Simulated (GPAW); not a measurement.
**GPAW run on Ta2Co (I4/mcm, 6 atoms in the cell): self-consistent single point**

Method of the run: PBEsol, GPAW PAW datasets PBEsol (made by gpaw-setup) (plane waves; GPAW).

Input:

```python
from ase import Atoms
from ase.units import GPa
from gpaw import GPAW

atoms = Atoms(['Ta', 'Ta', 'Ta', 'Ta', 'Co', 'Co'],
              cell=[[-3.042140, 3.042140, 2.482760],
                    [3.042140, -3.042140, 2.482760],
                    [3.042140, 3.042140, -2.482760]],
              positions=[[4.023839, 0.981699, -0.000000],
                         [-0.981699, 2.060441, 2.482760],
                         [2.060441, 0.981699, 2.482760],
                         [0.981699, 2.060441, 0.000000],
                         [0.000000, 0.000000, 3.724140],
                         [0.000000, 0.000000, 1.241380]],
              pbc=True)

calc = GPAW(mode={'name': 'pw', 'ecut': 800},
            xc='PBEsol',
            kpts={'size': (6, 6, 6), 'gamma': True},
            occupations={'name': 'fermi-dirac', 'width': 0.1},
            nbands=-14,
            symmetry={'symmorphic': False, 'tolerance': 0.0005},
            maxiter=100)

atoms.calc = calc

energy = atoms.get_potential_energy()
print('Energy (eV):', round(energy, 6))
forces = atoms.get_forces()
print('Forces (eV/Ang):')
print(forces.round(5))
stress = atoms.get_stress()
print('Stress (GPa, Voigt):', (stress / GPa).round(4))
```

Log, with long lists cut:

```
Input parameters:
  kpts: {gamma: True,
         size: (6, 6, 6)}
  maxiter: 100
  mode: {ecut: 800,
         name: pw}
  nbands: -14
  occupations: {name: fermi-dirac,
                width: 0.1}
  symmetry: {symmorphic: False,
             tolerance: 0.0005}
  xc: PBEsol

species:
  Ta:
    name: Tantalum
    Z: 73.0
    valence: 13
    core: 60
    charge: 0.0
    file: Ta.PBEsol.gz

    # Using partial waves for Ta as LCAO basis

  Co:
    name: Cobalt
    Z: 27.0
    valence: 9
    core: 18
    charge: 0.0
    file: Co.PBEsol.gz

    # Using partial waves for Co as LCAO basis

Reference energy: -1771922.282220  # eV

Spin-paired calculation

site-packages/gpaw/utilities/gpts.py:44: UserWarning: Initial realspace grid (36,36,35) inconsistent with symmetries.
site-packages/gpaw/utilities/gpts.py:71: UserWarning: Using symmetrized grid: (36,36,36).

  warnings.warn('Using symmetrized grid: ({},{},{}).\n'.format(*N_c))
Convergence criteria:
 Maximum [total energy] change in last 3 cyles: 0.0005 eV / valence electron
 Maximum integral of absolute [dens]ity change: 0.0001 electrons / valence electron
 Maximum integral of absolute [eigenst]ate change: 4e-08 eV^2 / valence electron
 Maximum number of scf [iter]ations: 100

Symmetries present (total): 16
Symmetries with fractional translations: 8
216 k-points: 6 x 6 x 6 Monkhorst-Pack grid + [1/12,1/12,1/12]
30 k-points in the irreducible part of the Brillouin zone
       k-points in crystal coordinates                weights
   0:     0.00000000    0.00000000    0.00000000          1/216
   1:     0.16666667   -0.16666667    0.00000000          4/216
   2:     0.16666667   -0.16666667    0.16666667          4/216
   [... 7 lines left out ...]
          ...
  29:     0.50000000    0.50000000    0.50000000          1/216

Wave functions: Plane wave expansion
  Cutoff energy: 800.000 eV
  Number of coefficients (min, max): 4680, 4766
  Pulay-stress correction: 0.000000 eV/Ang^3 (de/decut=0.000000)

Occupation numbers: Fermi-Dirac:
  width: 0.1000  # eV

Eigensolver

Densities:
  Coarse grid: 36*36*36 grid
  Fine grid: 72*72*72 grid
  Total Charge: 0.000000

Density mixing:
  Method: separate
  Backend: pulay
  Linear mixing parameter: 0.05
  old densities: 5
  Damping of long wavelength oscillations: 50

Hamiltonian:
  XC and Coulomb potentials evaluated on a 72*72*72 grid
  External potential:
    NoExternalPotential

XC parameters: PBEsol with 2 nearest neighbor stencil

Number of atoms: 6
Number of atomic orbitals: 70
Number of bands in calculation: 49
Number of valence electrons: 70
Bands to converge: occupied

Density initialized from atomic densities
  49 bands from LCAO basis set

Atomic positions and initial magnetic moments

Positions:
   0 Ta     4.023839    0.981699   -0.000000    ( 0.0000,  0.0000,  0.0000)
   1 Ta    -0.981699    2.060441    2.482760    ( 0.0000,  0.0000,  0.0000)
   2 Ta     2.060441    0.981699    2.482760    ( 0.0000,  0.0000,  0.0000)
   3 Ta     0.981699    2.060441    0.000000    ( 0.0000,  0.0000,  0.0000)
   4 Co     0.000000    0.000000    3.724140    ( 0.0000,  0.0000,  0.0000)
   5 Co     0.000000    0.000000    1.241380    ( 0.0000,  0.0000,  0.0000)

Unit cell:
           periodic     x           y           z      points  spacing
  1. axis:    yes   -3.042140    3.042140    2.482760    36     0.1069
  2. axis:    yes    3.042140   -3.042140    2.482760    36     0.1069
  3. axis:    yes    3.042140    3.042140   -2.482760    36     0.1195

  Lengths:   4.967225   4.967225   4.967225
  Angles:  104.467356 104.467356 120.022714

Effective grid spacing dv^(1/3) = 0.1254

     iter     time        total  log10-change:
                         energy   eigst   dens
iter:   1 --:--:--   -65.268572
iter:   2 --:--:--   -63.546338   -0.80  -1.23
iter:   3 --:--:--   -62.900851   -1.35  -1.29
iter:   4 --:--:--   -62.489802   -1.07  -1.36
iter:   5 --:--:--   -62.219712   -0.96  -1.59
iter:   6 --:--:--   -61.964117   -2.19  -1.85
iter:   7 --:--:--   -61.990048   -2.68  -2.19
iter:   8 --:--:--   -62.025971   -2.53  -2.48
iter:   9 --:--:--   -61.992927   -2.11  -2.27
iter:  10 --:--:--   -61.979808   -3.31  -2.45
iter:  11 --:--:--   -61.979769c  -4.28  -3.20
iter:  12 --:--:--   -61.979792c  -5.24  -3.30
iter:  13 --:--:--   -61.979894c  -5.45  -3.34
iter:  14 --:--:--   -61.979909c  -4.81  -3.41
iter:  15 --:--:--   -61.979869c  -5.59  -3.69
iter:  16 --:--:--   -61.979874c  -6.16  -4.06c
iter:  17 --:--:--   -61.979871c  -7.02  -4.25c
iter:  18 --:--:--   -61.979862c  -6.62  -4.28c
iter:  19 --:--:--   -61.979846c  -7.24  -4.32c
iter:  20 --:--:--   -61.979846c  -8.29c -4.63c

Converged after 20 iterations.

Dipole moment: (0.000000, 0.000000, 0.000000) |e|*Ang

Energy contributions relative to reference atoms: (reference = -1771922.282220)

Kinetic:        +34.490926
Potential:      -36.654922
External:        +0.000000
XC:             -58.675147
Entropy (-ST):   -0.179258
Local:           -1.051074
SIC:             +0.000000
--------------------------
Free energy:    -62.069475
Extrapolated:   -61.979846

Showing only first 2 kpts
 Kpt  Band  Eigenvalues  Occupancy
  0    33     11.59153    1.88489
  0    34     11.70701    1.67533
  0    35     11.70701    1.67533
  0    36     12.33035    0.02005

  1    33     11.51103    1.94685
  1    34     11.65700    1.78965
  1    35     11.66634    1.77142
  1    36     12.28771    0.03055

Fermi level: 11.87110

No gap
No difference between direct/indirect transitions
Energy (eV): -61.979846

Forces in eV/Ang:
  0 Ta   -0.00654   -0.00654   -0.00000
  1 Ta    0.00654    0.00654   -0.00000
  2 Ta    0.00654   -0.00654   -0.00000
  3 Ta   -0.00654    0.00654   -0.00000
  4 Co   -0.00000    0.00000   -0.00000
  5 Co   -0.00000    0.00000   -0.00000

Stress tensor:
     0.017482     0.000000     0.000000
     0.000000     0.017482    -0.000000
     0.000000    -0.000000     0.024162
Stress (GPa, Voigt): [ 2.8009  2.8009  3.8713 -0.      0.      0.    ]
```

The run converged in 20 iterations. GPAW prints stress with tension positive.

The starting cell comes from a database of computed structures (which also holds hypothetical and non-ambient phases and stackings), without a prior relaxation at this level. Spin-orbit coupling is off. Spin polarisation is off. With a pressure of about -3 GPa the cell is away from its equilibrium volume at this level.

Cost on one core of a shared machine: roughly 2 min.
